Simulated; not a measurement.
The parent structure is an 8-atom supercell of ZnS in the zinc blende structure (space group F-43m, No. 216) at its relaxed geometry.

```yaml
crystal:
  lattice:
    - [-5.44349, 0.00000, 0.00000]
    - [0.00000, 0.00000, 5.44349]
    - [0.00000, 5.44349, 0.00000]
  atoms:
    - { symbol: S, position: [0.25000, 0.75000, 0.75000] }
    - { symbol: S, position: [0.75000, 0.75000, 0.25000] }
    - { symbol: S, position: [0.75000, 0.25000, 0.75000] }
    - { symbol: S, position: [0.25000, 0.25000, 0.25000] }
    - { symbol: Zn, position: [0.00000, 0.00000, 0.00000] }
    - { symbol: Zn, position: [0.50000, 0.00000, 0.50000] }
    - { symbol: Zn, position: [0.50000, 0.50000, 0.00000] }
    - { symbol: Zn, position: [0.00000, 0.50000, 0.50000] }
```

Method: DFT with PBE, PAW potentials and a 420 eV plane-wave cutoff, no SOC, earlier PAW set.

For the base:

The mean distance from the defect site to its nearest host atoms is 2.36 Å. The pressure is 0.0 GPa.

Perturbation: a neutral S vacancy, atoms relaxed at fixed cell, starting from a slightly rattled geometry.

Problem. What happens to the largest displacement of a host atom from its site in the perfect cell?

Solution. The largest displacement of a host atom from its site in the perfect cell amounts to 0.96 Å.

Problem. Predict the new mean distance from the defect site to its nearest host atoms.

Solution. The mean distance from the defect site to its nearest host atoms drops by 0.06 Å to 2.30 Å.

Problem. What does the calculation give for the pressure after the change?

Solution. The pressure goes from zero to -1.9 GPa.

In so small a cell the defect repeats every few ångströms: this is an ordered compound, not a dilute defect. Seeded moments were not kept for S vacancy. The defect cell is spin-polarised and ends with 0.0 μB.
